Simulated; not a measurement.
# Response to strain in MgSe

Consider MgSe in the rock salt structure (space group Fm-3m, No. 225; a = 5.472 Å). Axes: x, y, z lie along the cube axes.

Strains are applied to the cell and any free atomic positions relax.

The values are results of DFT with r2SCAN, PAW potentials and a 500 eV plane-wave cutoff, without spin-orbit coupling, not measurements.

Notes on the quantities. energy relative to the base: free energy F.

| case | energy relative to the base | band gap | electron mass | shortest interatomic distance | smallest direct gap |
|---|---|---|---|---|---|
| base | 0 meV/atom | 2.48 eV | 0.48 mₑ along k, 0.25 mₑ across (at X) | 2.736 Å | 3.44 eV |
| uniaxial strain ε_zz = −3.00 % | +8.1 meV/atom | 2.39 eV | 0.46 mₑ along k, 0.26 mₑ across (at X) | 2.654 Å | 3.61 eV |
| uniaxial strain ε_zz = −2.50 % | +5.5 meV/atom | 2.40 eV | 0.46 mₑ along k, 0.26 mₑ across (at X) | 2.668 Å | 3.58 eV |
| uniaxial strain ε_zz = −2.00 % | +3.4 meV/atom | 2.42 eV | 0.46 mₑ along k, 0.26 mₑ across (at X) | 2.681 Å | 3.55 eV |
| uniaxial strain ε_zz = −1.50 % | +1.9 meV/atom | 2.43 eV | 0.47 mₑ along k, 0.26 mₑ across (at X) | 2.695 Å | 3.52 eV |
| uniaxial strain ε_zz = −1.00 % | +0.8 meV/atom | 2.45 eV | 0.47 mₑ along k, 0.25 mₑ across (at X) | 2.709 Å | 3.49 eV |
| uniaxial strain ε_zz = −0.50 % | +0.2 meV/atom | 2.46 eV | 0.48 mₑ along k, 0.25 mₑ across (at X) | 2.723 Å | 3.47 eV |

Masses are band curvatures over ±0.01 Å⁻¹ around the edge. Along k means along the line from Γ to the band edge. Whether these cells are dynamically stable was not tested.
